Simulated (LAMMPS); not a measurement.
One boundary with several potentials: a symmetric tilt boundary about [001] in Ni (fcc), boundary plane (11 2 0) of one grain on (11 -2 0) of the other, Σ125. Each row is the lowest-energy structure found from several starts. The cell was one lattice constant thick along the tilt axis for CuNi.eam.alloy and smf7 and three for the universal-3 set, and only the CuNi.eam.alloy structure came from an anneal, so part of the spread in energy may come from the search and not from the potentials.

Potentials compared:
- EAM-type CuNi.eam.alloy: classical force field (static), pair style eam/alloy, file CuNi.eam.alloy (LAMMPS); Onat and Durukanoglu, J Phys Cond Matt, 26, 035404 (2014)
- EAM-type smf7: classical force field (static), pair style eam, the elements' _smf7.eam files (smf7) (LAMMPS); Foiles, Phys Rev B 32, 7685 (1985)
- EAM-type universal-3 set of Foiles, Baskes and Daw: classical force field (static), pair style eam, the elements' _u3.eam files (universal-3 set of Foiles, Baskes and Daw) (LAMMPS); Foiles et al, Phys Rev B, 33, 7983 (1986)

| potential | energy | excess volume | lattice constant |
|---|---|---|---|
| EAM-type CuNi.eam.alloy | 1.19 J/m² | 0.26 Å | 3.520 Å |
| EAM-type smf7 | 1.34 J/m² | 0.25 Å | 3.520 Å |
| EAM-type universal-3 set of Foiles, Baskes and Daw | 1.28 J/m² | 0.26 Å | 3.520 Å |
